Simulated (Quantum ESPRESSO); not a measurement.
Quantum ESPRESSO 7.5, DFT, PBE, plane waves, SSSP 1.1.2 efficiency PBE: Al(111) slab of 9 layers, 1x1, atoms displaced (Al9), unrelaxed, 9 atoms. Basis and mesh were picked for this test and aren't claimed converged.

```json
{
 "cell": "2.86, 2.86, 30.71 Å; 90, 90, 60°",
 "distance_to_the_nearest_atom": "2.66 to 2.87 Å",
 "task": "scf",
 "k mesh": "5×5×1",
 "ecutwfc": "45 Ry",
 "ecutrho": "360 Ry",
 "occupations": "smearing",
 "smearing": "mv",
 "degauss": "0.02 Ry",
 "conv_thr": "9e-09 Ry",
 "tprnfor": "true",
 "tstress": "false",
 "k-point pools (-nk)": "8",
 "diagonalization": "david (default)",
 "k-points computed": "13",
 "bands": "18",
 "electrons": "27",
 "G-vectors of the density": "169947",
 "FFT grid": "36×36×360"
}
```

Settings of this run: mixing_mode = TF, mixing_beta = 0.1, mixing_ndim = 8; 8 ranks.

```
SCF iteration  band solver's avg # of iterations (first pass)  estimated scf accuracy (Ry)
-------------  ----------------------------------------------  ---------------------------
1                                                         4.0                   0.52282819
2                                                         1.6                   0.49919992
3                                                         1.0                   0.03994793
4                                                         5.2                   0.05770649
5                                                         1.1                   0.04678890
6                                                         1.2                   0.03745561
7                                                         1.0                   0.02741174
8                                                         2.8                   0.02068600
9                                                         1.0                   0.02006068
10                                                        1.2                   0.01794926
11                                                        1.7                   0.01504781
12                                                        1.0                   0.01546962
13                                                        2.5                   0.05929399
14                                                        1.0                   0.05597469
…                                                           …                            …
51                                                        1.2                   0.00005254
52                                                        1.0                   0.00005100
53                                                        2.7                   0.00001755
54                                                        2.0                   0.00001094
55                                                        1.1                   0.00000893
56                                                        1.1                   0.00000455
57                                                        1.1                   0.00000326
58                                                        2.2                   0.00001159
…                                                           …                            …
93                                                        1.0                   0.00000004
94                                                        1.5                   0.00000004
95                                                        2.1                   0.00000009
96                                                        1.0                   0.00000008
97                                                        2.0                   0.00000003
98                                                        1.6                   0.00000003
99                                                        1.0                   0.00000003
100                                                       2.0                   0.00000004
```

It was not converged after the 100 iterations allowed.

Task: What should be changed so that self-consistency is reached?

Result: Several could match; the one computed here: mixing_beta = 1 (19 SCF iterations), all else kept. The other changes of this size gave: mixing_mode = plain (30); mixing_beta = 0.7 (32); mixing_mode = local-TF (36); mixing_beta = 0.2 (41); mixing_beta = 0.4 (47). Counts are of single runs.
